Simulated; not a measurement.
## Several settings converged on a (001) slab of Ba(MgSb)2 (cut from a parent of space group no. 164; 5 atoms in the cell)

```
CELL_PARAMETERS angstrom
      4.78414     0.00000     0.00000
     -2.39207     4.14319     0.00000
      0.00000     0.00000    20.16310
ATOMIC_POSITIONS crystal
  Ba 0.00000 0.00000 0.50000
  Mg 0.66667 0.33333 0.65283
  Mg 0.33333 0.66667 0.34717
  Sb 0.66667 0.33333 0.39065
  Sb 0.33333 0.66667 0.60935
```

Base method: PBEsol, default PAW files made with PBE (plane waves).

Base settings: basis.ecutwfc = 30.9 Ry; kpoints.mp_grid.grid = 6 6 1; hamiltonian.xc = pbesol; hamiltonian.pseudopotentials = {kind: paw} (the program's default PAW files); scf.occupations.method = fermi_dirac; scf.occupations.width = 0.0037 Ry.

The count of work is k-points × plane waves × bands × iterations; it is no time. 

**The k-point mesh**

Only quantities that move along the ladder and can be compared are tabulated.

| kpoints.mp_grid.grid | free energy less the last step's (meV/atom) | largest difference of a force vector from the last step's (eV/Å) | count of work / last |
|---|---|---|---|
| 2 2 1 | 252.57 | 0.420 | 0.074 |
| 3 3 1 | 43.93 | 0.090 | 0.11 |
| 4 4 1 | 14.59 | 0.013 | 0.15 |
| 5 5 1 | 5.14 | 0.006 | 0.21 |
| 6 6 1 | 2.13 | 0.003 | 0.26 |
| 7 7 1 | 0.91 | 0.002 | 0.34 |
| 8 8 1 | 0.41 | 0.001 | 0.42 |
| 9 9 1 | 0.19 | 0.001 | 0.51 |
| 11 11 1 | 0.04 | 0.000 | 0.68 |
| 13 13 1 | 0.01 | 0.000 | 0.78 |
| 15 15 1 | 0.00 | 0.000 | 1.0 |

Coarsest kpoints.mp_grid.grid that holds the forces within 0.01 eV/Å of the last step, with all finer ones: 5 5 1, at 0.21 of the last step's count of work; the step before is off by 0.013 eV/Å.

Coarsest kpoints.mp_grid.grid that holds the free energy within 1 meV/atom of the last step, with all finer ones: 7 7 1, at 0.34 of the last step's count of work; the step before is off by 2.1 meV/atom.

**The depth of the slab**

The mesh stays at the base's, so the ladder's end is converged at best in this setting alone.

Only quantities that move along the ladder and can be compared are tabulated.

| atoms | gap on the mesh (eV) | count of work / last |
|---|---|---|
| 5 | 0.940 | 0.079 |
| 10 | 0.961 | 0.25 |
| 15 | 0.890 | 0.55 |
| 20 | 0.860 | 1.0 |

Smallest size that holds the gap on the mesh within 0.05 eV: not settled: the last two steps still differ by 0.030 eV, over half the tolerance, so the ladder does not show it.

On the base run: the starting cell comes from a database of computed structures (which also holds hypothetical and non-ambient phases and stackings), without a prior relaxation at this level. The slab is cut from that crystal, and its faces are unrelaxed. Its lattice was rescaled by up to half a per cent. Spin-orbit coupling is off.

Keys are those of the program.
